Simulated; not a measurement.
Subject: the surface energy of the W(111) slab, the mean of its two faces. Reaction: 21 W (bcc) → cell A.

Cell A: a slab of W (bcc, Im-3m) cut along (111), 21 atoms, hexagonal cell of 4.50 Å (17.6 Å²), symmetry P-3m1, 17.8 Å thick under 17 Å of vacuum, in-plane vectors held at the crystal's; planes from bottom to top: W × 21; all atoms within 0.5 Å of the crystal's sites, so no reconstruction; spin state with PBE: run without spin, k-point mesh 12×12×1.
```
W
1.0
    4.50244     0.00000     0.00000
    2.25122     3.89922     0.00000
    0.00000     0.00000    34.38112
W
21
Direct
  0.33333   0.33333   0.24056
  0.66667   0.66667   0.26160
  0.00000   0.00000   0.28222
  0.33333   0.33333   0.31337
  0.66667   0.66667   0.33880
  0.00000   0.00000   0.36611
  0.33333   0.33333   0.39322
  0.66667   0.66667   0.42011
  0.00000   0.00000   0.44641
  0.33333   0.33333   0.47331
  0.66667   0.66667   0.50000
  0.00000   0.00000   0.52669
  0.33333   0.33333   0.55359
  0.66667   0.66667   0.57989
  0.00000   0.00000   0.60678
  0.33333   0.33333   0.63389
  0.66667   0.66667   0.66120
  0.00000   0.00000   0.68663
  0.33333   0.33333   0.71778
  0.66667   0.66667   0.73840
  0.00000   0.00000   0.75944
```

Reference: W (bcc, Im-3m), 1 atom in the cell, a perfect crystal on lattice vectors that match the other cells'; spin state with PBE: run without spin, k-point mesh 12×12×50 on the run's own vectors.

Plane-wave PAW calculations with the program, its default PAW set, cutoff 500 eV. The structures are at rest with PBE, within the held lattices; other levels are single points on them. Neutral cells; Fermi-Dirac smearing of at most 0.10 eV in the solids, energies taken to zero width. The lattices are those relaxed with PBE, so at other levels the solids can be strained. Larger cells are relaxed from a start prepared with the learned potential CHGNet till forces fall under 0.03 eV/Å, which some starts already meet. A dispersion term (D3(BJ), or D4 for r2SCAN) was computed beside these levels and is taken off wherever the name lacks it. No zero-point or thermal terms. The structures are the rest points that the relaxations reached, not proven lowest. Spin-orbit coupling is left out. No correction for cell size.

Q: Give the value at the level r2SCAN.

A: 3.84 J/m², for 21 W (bcc) → cell A.
